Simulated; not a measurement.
Take a 24-atom supercell of ZnO in the wurtzite structure (space group P6_3mc, No. 186; a = 3.2298 Å, c = 5.2148 Å) at its relaxed geometry as the base.

The values are results of PBEsol (PAW; 420 eV plane waves; scalar-relativistic without spin-orbit coupling), not measurements.

Base values:

- Pressure: 0.0 GPa
- Gap of the supercell: 0.70 eV

The change: one Zn atom is added in an open site, starting 1.78 Å from the nearest host atom, atoms relaxed at fixed cell, starting from a slightly rattled geometry.

### Question
What happens to the total moment of the cell?

### Answer
The total moment of the cell amounts to 0.0 μB.

### Question
How does this affect the pressure?

### Answer
The pressure goes from zero to 7.9 GPa.

### Question
Predict the new final site of the added atom.

### Answer
The final site of the added atom amounts to 3 O at 1.94–2.28 Å (trigonal pyramidal).

### Question
Estimate the effect on the largest displacement of a host atom from its site in the perfect cell.

### Answer
The largest displacement of a host atom from its site in the perfect cell comes out as 0.82 Å.

### Question
What does the calculation give for the gap of the supercell after the change?

### Answer
The gap of the supercell falls by 0.08 eV (0.70 eV → 0.62 eV). The two gaps differ in kind: the added Zn is a donor, and its electrons fill a level above the host's valence band, so the new gap runs from that filled level to the next empty one and isn't a narrowed band gap of ZnO.

The cell is small, so the values are those of an ordered compound at a high defect concentration; dilute-limit values will differ. The defect cell was run spin-polarised from a small starting moment, which died away: it ends non-magnetic.
